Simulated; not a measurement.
LaScO3/NaTaO3 cubic perovskite (001) superlattice La4Na4Sc5Ta3O24 on LaScO3, with like interfaces (LaScO3 and NaTaO3 held in this type, which need not be the stable form; untilted and non-polar, as the cell's symmetry holds it, where a distortion can lie lower)

A (001) superlattice of 4 unit cells of LaScO3 and 4 of NaTaO3 (both in the cubic perovskite type), in-plane lattice that of LaScO3; the last plane of NaTaO3 is replaced by that of LaScO3, so both interfaces are alike; the cell holds La4O24Sc5Na4Ta3 (LaScO3 and NaTaO3 held in this type, which need not be the stable form; untilted and non-polar, as the cell's symmetry holds it, where a distortion can lie lower).

The numbers are results of PBE (plane waves to 420 eV, PAW), not measurements. Scalar-relativistic, without spin–orbit coupling; the runs are not spin-polarised. Its k-point mesh 9×9×1, Fermi–Dirac width 0.05 eV. The replaced plane puts Sc³⁺ where Ta⁵⁺ would be, so the cell has too few electrons to fill its O 2p bands: the holes, mostly on the oxygen of the LaScO3 layer, make it metallic, which says nothing of the gaps of the two bulk compounds.

```
Property                                                                                                                                                                                Result
-------------------------------------------------------------------------  -------------------------------------------------------------------------------------------------------------------
period                                                                                                                                                                                 32.95 Å
in-plane lattice vector                                                                                                                                                                4.071 Å
strain of bulk NaTaO3 held on this lattice, in plane and along the normal                                                                                                +2.36 %, then -0.72 %
PBE gap of the superlattice by band count                                                                                            none or nearly none, so that it is metallic at this level
band offsets                                                               not given, since the middle of a layer isn't like its bulk (the averaged potential bends, or planes rumple or pair)
```

```yaml
crystal:
  lattice:
    - [4.07074, 0.00000, 0.00000]
    - [0.00000, 4.07074, 0.00000]
    - [0.00000, 0.00000, 32.95468]
  atoms:
    - { symbol: La, position: [0.00000, 0.00000, 0.05050] }
    - { symbol: O, position: [0.50000, 0.50000, 0.06637] }
    - { symbol: Sc, position: [0.50000, 0.50000, 0.12733] }
    - { symbol: O, position: [0.50000, 0.00000, 0.13868] }
    - { symbol: O, position: [0.00000, 0.50000, 0.13868] }
    - { symbol: La, position: [0.00000, 0.00000, 0.18586] }
    - { symbol: O, position: [0.50000, 0.50000, 0.19288] }
    - { symbol: Sc, position: [0.50000, 0.50000, 0.25464] }
    - { symbol: O, position: [0.50000, 0.00000, 0.25464] }
    - { symbol: O, position: [0.00000, 0.50000, 0.25464] }
    - { symbol: La, position: [0.00000, 0.00000, 0.32342] }
    - { symbol: O, position: [0.50000, 0.50000, 0.31641] }
    - { symbol: Sc, position: [0.50000, 0.50000, 0.38196] }
    - { symbol: O, position: [0.50000, 0.00000, 0.37060] }
    - { symbol: O, position: [0.00000, 0.50000, 0.37060] }
    - { symbol: La, position: [0.00000, 0.00000, 0.45878] }
    - { symbol: O, position: [0.50000, 0.50000, 0.44292] }
    - { symbol: Sc, position: [0.50000, 0.50000, 0.51323] }
    - { symbol: O, position: [0.50000, 0.00000, 0.50072] }
    - { symbol: O, position: [0.00000, 0.50000, 0.50072] }
    - { symbol: Na, position: [0.00000, 0.00000, 0.58424] }
    - { symbol: O, position: [0.50000, 0.50000, 0.57529] }
    - { symbol: Ta, position: [0.50000, 0.50000, 0.63391] }
    - { symbol: O, position: [0.50000, 0.00000, 0.63500] }
    - { symbol: O, position: [0.00000, 0.50000, 0.63500] }
    - { symbol: Na, position: [0.00000, 0.00000, 0.69613] }
    - { symbol: O, position: [0.50000, 0.50000, 0.69492] }
    - { symbol: Ta, position: [0.50000, 0.50000, 0.75464] }
    - { symbol: O, position: [0.50000, 0.00000, 0.75464] }
    - { symbol: O, position: [0.00000, 0.50000, 0.75464] }
    - { symbol: Na, position: [0.00000, 0.00000, 0.81315] }
    - { symbol: O, position: [0.50000, 0.50000, 0.81436] }
    - { symbol: Ta, position: [0.50000, 0.50000, 0.87537] }
    - { symbol: O, position: [0.50000, 0.00000, 0.87429] }
    - { symbol: O, position: [0.00000, 0.50000, 0.87429] }
    - { symbol: Na, position: [0.00000, 0.00000, 0.92505] }
    - { symbol: O, position: [0.50000, 0.50000, 0.93399] }
    - { symbol: Sc, position: [0.50000, 0.50000, 0.99605] }
    - { symbol: O, position: [0.50000, 0.00000, 0.00857] }
    - { symbol: O, position: [0.00000, 0.50000, 0.00857] }
```
